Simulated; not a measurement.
Start from TiB$_{2}$ (space group P6/mmm, No. 191; a = 2.994 Å, c = 3.160 Å). Axes: x lies along a and z along c of the hexagonal cell.

The values are results of LDA (plane waves to 420 eV, PAW, spin-orbit coupling left out), not measurements.

The change: an isotropic linear strain of +1.00 %, atoms relaxed at fixed cell.

Problem. Predict the stress tensor and what it implies for the stiffness.

Solution. Stress of the strained cell less that of the base (GPa, compression positive):
```
   -8.5     0.0     0.0
    0.0    -8.5     0.0
    0.0     0.0    -6.9
```

Then B = −ΔP/(ΔV/V₀) with ΔV/V₀ = 0.0303 gives secant stiffness values (nonlinear terms included at this strain): B (at held cell shape, above the free-shape value) ≈ 262 GPa.

As a check, the harmonic strain energy −½ V₀ Δσ:ε is 6.1 meV/atom; the computed energy rise is 6.3 meV/atom.

A case with no gap was solved on a k-mesh chosen for an insulator, which is coarse for it. Stability against distortions was not tested. All final runs are without spin polarisation.

The program is a first-principles code.
